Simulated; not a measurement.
GaP (I-4m2): band-edge transport data

Consider the following.

```xyz
2
Lattice="0.0000 2.6703 2.8997 2.6703 0.0000 2.8997 2.6703 2.6703 0.0000" Properties=species:S:1:pos:R:3 pbc="T T T"
Ga     0.0000     0.0000     0.0000
P      1.3351     1.3351     1.4499
```

Method: PBE with spin-orbit coupling, rigid bands (plane waves, PAW). Condition of this run: uniaxial stress along [001] of -7 GPa (compression positive) (the target of the relaxation). How the cell was made: cell and atoms relaxed with PBEsol, then loaded as said.

```json
{
 "band_gap": "1.21 eV",
 "electron conductivity mass (300 K, dilute)": "0.38 (x), 0.38 (y), 0.25 (z) mₑ",
 "hole conductivity mass (300 K, dilute)": "0.31 (x), 0.31 (y), 0.43 (z) mₑ",
 "effective density of states N_c (300 K)": "2.6e19 cm⁻³",
 "effective density of states N_v (300 K)": "1.1e19 cm⁻³",
 "density_of_states_mass_electrons": "1.01 mₑ",
 "density_of_states_mass_holes": "0.57 mₑ",
 "Seebeck coefficient, n-type 1e19 cm⁻³, 300 K": "-320 μV/K",
 "best n-type power factor at 300 K for τ = 10 fs (best axis; densities from 1e16 to 1e21 cm⁻³ tried, whether or not they can be reached)": "30 μW/(cm·K²) at 3e20 cm⁻³",
 "Seebeck coefficient, p-type 1e19 cm⁻³, 300 K": "287 μV/K",
 "best p-type power factor at 300 K for τ = 10 fs (best axis; densities from 1e16 to 1e21 cm⁻³ tried, whether or not they can be reached)": "13.0 μW/(cm·K²) at 1e20 cm⁻³"
}
```

Rigid bands; masses and Seebeck coefficients take one relaxation time τ for all states and one kind of carrier; polarons and phonon drag are left out. Geometry: cell and atoms relaxed with PBEsol.
